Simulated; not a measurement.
```yaml
crystal:
  lattice:
    - [14.00000, 0.00000, 0.00000]
    - [0.00000, 11.00000, 0.00000]
    - [0.00000, 0.00000, 2.93820]
  atoms:
    - { symbol: I, position: [0.33978, 0.50000, 0.00000] }
    - { symbol: I, position: [0.66022, 0.50000, 0.50000] }
```

These are PBE (plane waves to 420 eV, PAW) values and carry that method's errors. Mesh 1×1×96. No spin polarisation, so a magnetic state wasn't tested. Periodic along z alone, with vacuum beside it. A model structure. Only distortions within the start's symmetry and period were free. Pairing along the axis, which can open a gap, is among the distortions not tried. Values not marked SOC lack spin–orbit coupling.

### Question
Say what this body is, and give its properties.

### Answer
Two parallel straight chains of I atoms, shifted by half a period against each other. It is a triangular strip in name only, since the atoms are much closer along each chain than across. A hypothetical model.
```
Property                                                                                                            Result
--------------------------------------------------------------------  ----------------------------------------------------
PBE gap                                                                                               none (under 0.01 eV)
crossings of the Fermi level between Γ and the zone edge (49 points)  6, each for both spins (ideal conductance 6 × 2e²/h)
work function (PBE)                                                                                                6.23 eV
```
